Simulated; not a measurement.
## VI3 under a change: pressure 3 GPa

Consider VI3 (space group P6_3/mmc, No. 194; a = 10.210 Å, c = 3.601 Å; ferromagnetic; a cell from a computed database, made of chains of face-sharing trigonal prisms; not the known VI3, which is a layered semiconductor).

It is then changed as follows: cell and atoms relaxed at a pressure of 3 GPa.

Level of theory: PBEsol, no spin-orbit coupling. Settings: 6×6×13 k-points, 0.05 eV Fermi–Dirac smearing.

```csv
quantity,base,changed,shift
volume per atom,40.63 Å³,32.57 Å³,-8.06 Å³
density,4.41 g/cm³,5.50 g/cm³,+1.09 g/cm³
lattice parameter a,10.210 Å,9.210 Å,-0.9994 Å
c/a ratio,0.353,0.385,+0.032
shortest interatomic distance,2.740 Å,2.706 Å,-0.034 Å
enthalpy H = E + PV relative to the base's energy,–,+0.66 eV/atom,–
band gap,zero,zero,–
magnetic state,ferromagnetic,ferromagnetic,–
largest site moment,1.94 μB,1.91 μB,-0.03 μB
```

Final structure:

```yaml
crystal:
  lattice:
    - [9.21018, 0.00000, 0.00000]
    - [-4.60509, 7.97625, 0.00000]
    - [0.00000, 0.00000, 3.54728]
  atoms:
    - { symbol: V, position: [0.33333, 0.66667, 0.75000] }
    - { symbol: V, position: [0.66667, 0.33333, 0.25000] }
    - { symbol: I, position: [0.20520, 0.41040, 0.25000] }
    - { symbol: I, position: [0.79480, 0.58960, 0.75000] }
    - { symbol: I, position: [0.79480, 0.20520, 0.75000] }
    - { symbol: I, position: [0.20520, 0.79480, 0.25000] }
    - { symbol: I, position: [0.58960, 0.79480, 0.25000] }
    - { symbol: I, position: [0.41040, 0.20520, 0.75000] }
```

The magnetic state is the one reached from the starting moments; the real material's order can differ, and small cells can't hold many antiferromagnetic ones. Load acts through the strain it causes; cell and atoms are relaxed under it. No phonon test of stability was made. No dispersion term is included in the PBEsol runs, so the chains are bound too weakly to each other and the shrinkage across them under pressure is likely overstated.
